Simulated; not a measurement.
An input for TiSe2 on TaSe2 (TaSe2 trigonal-prismatic (1H); TiSe2 octahedral (1T); facing atoms over hollows or bridges; layers strained to one cell):

Input:
```yaml
crystal:
  lattice:
    - [3.437426126, 0.0, 0.0]
    - [-1.718713063, 2.976898349, 0.0]
    - [0.0, 0.0, 27.56]
  atoms:
    - { symbol: Se, position: [0.6666667, 0.3333333, 0.3265602] }
    - { symbol: Ta, position: [0.3333333, 0.6666667, 0.3875181] }
    - { symbol: Se, position: [0.6666667, 0.3333333, 0.4484761] }
    - { symbol: Se, position: [0.3333333, 0.6666667, 0.5609579] }
    - { symbol: Ti, position: [0.0, 0.0, 0.6171988] }
    - { symbol: Se, position: [0.6666667, 0.3333333, 0.6734398] }
  symmetry: { detect: true }
basis:
  ecutwfc: 420
  ecutrho_ratio: 4
  xc_grid: 2
kpoints:
  mp_grid: { grid: [15, 15, 1] }
hamiltonian:
  xc: pbe
  dispersion: d3bj
  pseudopotentials: { kind: paw }
scf:
  n_extra_bands: 19
  occupations: { method: fermi_dirac, width: 0.05 }
output:
  forces: true
  eigenstates:
    kpoints:
      - [0.0, 0.0, 0]
      - [0.333333, 0.333333, 0]
      - [-0.5, 0.0, 0]
      - [0.166667, 0.166667, 0]
    e_range: [-3, 3.5]
    localisation: true
efield:
  axis: 3
  dipole_correction: true
relax:
  f_tol: 0.012
  max_steps: 80
```

Computed with PBE+D3(BJ) (plane waves to 420 eV, PAW). Spin–orbit coupling is left out; the runs are not spin-polarised. Its k-point mesh 15×15×1, Fermi–Dirac width 0.05 eV. A dipole correction is on.

Problem. What does the end of the output print (band table and long remarks left out, numbers rounded to eight decimals)?

Solution. 
```
SCF converged after 3 iterations
Free energy (F): -34316.245204 eV
Harris-Foulkes:  -34316.245204 eV  (|F-HF|=1.30e-9)
Internal energy: -34316.216857 eV  (E = F + TS)
E sigma→0 (E₀):  -34316.231030 eV
Entropy (-TS):   -0.028347 eV (-4.724 meV/atom)
Fermi energy:    1.948064 eV
Dipole field:    D = 0.003672 V/Å  (p = 0.005723 e·Å, saw-weighted, corrected)
Work function:   Φ+ = 5.2957 eV   Φ− = 5.3969 eV
Levels:          The Fermi level and band energies are counted from a zero that moves with the ramp; work functions are not
--- Per-component energies (eV) ---
  E_band       = -2543.889116
  E_kinetic    = 1115.059370
  E_local      = -115996.411171  (includes V_loc(G=0)·N_el)
  E_nonlocal   = -2362.360707
  E_hartree    = 57413.854806
  E_xc         = -735.293082
  E_vxc        = -722.054713  (∫ρ·V_xc dr)
  E_paw        = -17088.040913  (= ΣΔE_a)
  E_vpaw       = 594.189152  (= ΣTr[D̂ρ^β])
  E_aug_tail   = -0.002058  (compensation charges beyond the density's cutoff)
  E_efield     = 0.000011  (sawtooth field / dipole correction)
  E_vefield    = -0.009924  (∫n·V_field dr)
  E_ewald      = 43339.253153
  E_disp       = -2.276264  (pairwise vdW)
  E_smearing   = -0.028347  (= −TS)
  E_closure    = 0.000000  (closes the sum)
  Σ components = -34316.245204   (vs F -34316.245204, Δ=0.00e0)
--- Forces (eV/Å), atoms counted from 1 ---
  atom   1  Se     0.00000000    0.00000000     0.00327532
  atom   2  Ta    0.00000000     0.00000000    -0.00161167
  atom   3  Se     0.00000000    0.00000000     0.00372510
  atom   4  Se     0.00000000    0.00000000    -0.01112871
  atom   5  Ti     0.00000000    0.00000000     0.01132177
  atom   6  Se     0.00000000     0.00000000    -0.00557402
  max |Σ_I F_I| component: 7.79e-6 eV/Å
--- Relaxed structure (5 steps of the walk, 5 accepted, 0 SCFs on fresh bases) ---
  F+E_penalty+E_count = -34316.24520387 eV   max|allowed force component| = 1.132e-2 eV/Å
  atoms:
    - { symbol: Se, position: [0.66666667, 0.33333333, 0.32922947] }
    - { symbol: Ta, position: [0.33333333, 0.66666667, 0.39029388] }
    - { symbol: Se, position: [0.66666667, 0.33333333, 0.45101475] }
    - { symbol: Se, position: [0.33333333, 0.66666667, 0.55729806] }
    - { symbol: Ti, position: [0.0, 0.0, 0.61431733] }
    - { symbol: Se, position: [0.66666667, 0.33333333, 0.67199741] }
```

Cost: roughly 110 core-seconds.
